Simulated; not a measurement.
```yaml
crystal:
  lattice:
    - [5.48472, 0.00000, 0.00000]
    - [0.00000, 5.48472, 0.00000]
    - [0.00000, 0.00000, 10.78421]
  atoms:
    - { symbol: Zn, position: [0.00000, 0.00000, 0.00897] }
    - { symbol: Zn, position: [0.50000, 0.50000, 0.49103] }
    - { symbol: Zn, position: [0.00000, 0.50000, 0.25000] }
    - { symbol: Zn, position: [0.50000, 0.00000, 0.75000] }
    - { symbol: Si, position: [0.00000, 0.00000, 0.49233] }
    - { symbol: Si, position: [0.50000, 0.50000, 0.00767] }
    - { symbol: Si, position: [0.50000, 0.00000, 0.25000] }
    - { symbol: Sn, position: [0.00000, 0.50000, 0.75000] }
    - { symbol: P, position: [0.25101, 0.23092, 0.61194] }
    - { symbol: P, position: [0.73371, 0.74709, 0.12953] }
    - { symbol: P, position: [0.73092, 0.24899, 0.88806] }
    - { symbol: P, position: [0.24709, 0.76629, 0.37047] }
    - { symbol: P, position: [0.26629, 0.25291, 0.12953] }
    - { symbol: P, position: [0.74899, 0.76908, 0.61194] }
    - { symbol: P, position: [0.75291, 0.23371, 0.37047] }
    - { symbol: P, position: [0.26908, 0.75101, 0.88806] }
```

Level of theory: PBE (plane waves to 420 eV, PAW). Spin–orbit coupling is left out. Its k-point mesh 4×4×2, Fermi–Dirac width 0.01 eV.

Give the composition and order of this alloy cell, and its volume, bond lengths and gap.

A 16-atom cell of Zn(Sn,Si)P2 started in the chalcopyrite structure, site fractions Sn 0.250, Si 0.750, short-range order -0.33 among the nearest mixed sites of the first mixed sublattice (0 is random, a negative value favours unlike neighbours), space group P-4 at the end, an ordered arrangement that its symmetry holds.
- volume per atom: 20.28 Å³
- P–Zn bonds (within 1.22 times the sum of covalent radii): 2.389 Å on average, from 2.379 to 2.397 (16)
- P–Si bonds (within 1.22 times the sum of covalent radii): 2.282 Å on average, from 2.272 to 2.292 (12)
- P–Sn bonds (within 1.22 times the sum of covalent radii): 2.508 Å on average, from 2.508 to 2.508 (4)
- PBE gap over the mesh and listed points off it: 1.41 eV
